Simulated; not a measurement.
Consider Pd-vacancy pair (Pd on one host Mo site, one Mo site vacant) in bcc Mo, neutral cell. The step: direct exchange of Pd with the vacancy (Pd-vacancy distance between ideal sites 2.74 Å throughout); the atom moves 2.22 Å along (0.41, 0.41, 0.40) of the unit cell; the moving atom starts with neighbours 2 Mo at 2.71, Mo at 2.74, 3 Mo at 2.85, 2 Mo at 2.97, 2 Mo at 2.98, 2 Mo at 3.30, Mo at 3.35 Å and ends with 2 Mo at 2.71, Mo at 2.74, 3 Mo at 2.85, 2 Mo at 2.97, 2 Mo at 2.98, 2 Mo at 3.30, Mo at 3.35 Å. DFT values are from the program (plane-wave PAW, 420 eV unless said) in a cell of 36 host sites, spin-restricted, static, with no finite-size correction. Forms of the defect that were not tried may lie lower. For the PBE band: the saddle point's order was not checked, and it lies on a symmetry element of the cell, where a band can be held.

| Level | Forward barrier (eV) | Cost of the band or of the saddle's single point |
|---|---|---|
| CHGNet universal potential (has no charge state), its own band | 0.57 | - |
| PBE, a 2×2×3 k-point mesh shifted by half a step, band relaxed | 0.46 | very roughly 70 core-minutes |
| PBE, a 3×3×5 k-point mesh shifted by half a step, same geometries | 0.54 | about 6 core-minutes (a rough figure) |
| r2SCAN at 500 eV, a 2×2×3 k-point mesh shifted by half a step, same geometries | [?] | around 5 core-minutes (rough) |

### Question
What belongs in the gaps?

### Answer

- r2SCAN at 500 eV, a 2×2×3 k-point mesh shifted by half a step, same geometries, Forward barrier (eV): 0.52

The program is a quantum-chemistry and plane-wave code.
